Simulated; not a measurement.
**SnO2, alloy series**

Base system: SnO$_{2}$ in the rutile structure (space group P4_2/mnm, No. 136; a = 4.7599 Å, c = 3.2008 Å).

The other end (x = 1) is PbO₂ in the rutile structure (space group P4_2/mnm, No. 136): 14.10 Å³/atom, gap zero.

Pb replaces a fraction x of Sn; each row is one arrangement (x, atoms in the cell, starting space group or random), fully relaxed.

Computed with r2SCAN (plane waves to 500 eV, PAW, no spin-orbit coupling).

Notes on the quantities. mixing energy: to 0.01 eV only: unlike meshes or grids; deviation of the volume from the linear: Vegard-type) interpolation.

```tsv
case	band gap	mixing energy	deviation of the volume from the linear	shortest interatomic distance
base	1.77 eV	–	–	205.9 pm
x(Pb) = 0.25, 12 atoms, Immm	0.88 eV	+0.01 eV/atom	-0.3 %	205.6 pm
x(Pb) = 0.5, 12 atoms, I4_1md	0.20 eV	+0.01 eV/atom	-0.5 %	206.1 pm
x(Pb) = 0.5, 6 atoms, Cmmm	0.24 eV	+0.02 eV/atom	-0.3 %	205.4 pm
x(Pb) = 0.5, 12 atoms, P2_1/c	0.21 eV	+0.01 eV/atom	-0.5 %	205.3 pm
x(Pb) = 0.75, 12 atoms, Immm	zero	+0.01 eV/atom	-0.3 %	207.6 pm
x(Pb) = 0.75, 12 atoms, Pmmm	zero	+0.02 eV/atom	-0.2 %	207.9 pm
x(Pb) = 0.75, 12 atoms, C2/m	zero	+0.01 eV/atom	-0.3 %	207.5 pm
```

Each cell is one ordered arrangement of few atoms, which overstates ordering effects compared with a random alloy. With Pb present, leaving out spin-orbit coupling can change the band edges. Stability against distortions was not tested. The final runs are not spin-polarised. Gaps under 0.05 eV, about the width of the smearing, are given as zero. A zero or small gap of PbO2, SnPbO4 and SnPb3O8 can be the functional's error rather than a property of the material.

The program is a first-principles code.
